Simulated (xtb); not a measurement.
xtb 6.7.1, GFN2-xTB: [O]C(=CC(=O)C(F)(F)F)C(F)(F)F, charge 0, multiplicity 2, 14 atoms. The geometry is a generated start, not checked to be a minimum at this level.

method: GFN2-xTB
--acc: 1 (default)
--etemp (K): 300 (default)
detailed input (--input): none: ANC optimiser, Lindh (1995) Hessian, microcycle=20, maxdispl=1.0, hlow=0.01 (default)
basis functions: 53
valence electrons: 75

```xyz
14

O     -1.1717    -1.7922     1.5324
C     -0.8144    -1.0349     0.6688
C      0.2324    -1.2366    -0.2922
C      1.0834    -0.2917    -0.9589
O      1.6187    -0.4607    -2.0266
C      1.5025     0.9775    -0.1287
F      2.8152     0.9155     0.1045
F      1.2508     2.1053    -0.7805
F      0.8953     1.0442     1.0623
C     -1.7272     0.2366     0.4131
F     -1.8169     0.9952     1.4964
F     -2.9515    -0.1880     0.0966
F     -1.3010     1.0006    -0.5969
H      0.3843    -2.2706    -0.5903
```

Charge 0 and multiplicity 2 are set for this test and not shown to be the ground state. GFN-xTB has no spin term: --uhf 1 sets the occupations alone.

The structure is relaxed from this start with --opt LEVEL for the levels crude, sloppy, loose, lax, normal, tight, vtight, extreme, once each. Up to the end of the extreme run atoms move by at most 2.0 Å along an axis.

Question: Which level is enough to come within 20 meV of the tightest end point?

Answer: tight: 74 cycles against 77, ending 0.0038 meV above.

```csv
level,cycles,energy above the extreme run (meV),gradient norm (eV/Å)
crude,1,280,0.17
sloppy,1,280,0.17
loose,1,280,0.17
lax,15,240,0.11
normal,24,240,0.026
tight,74,under 0.01,0.0088
vtight,75,under 0.01,0.0042
extreme,77,—,0.0024
```
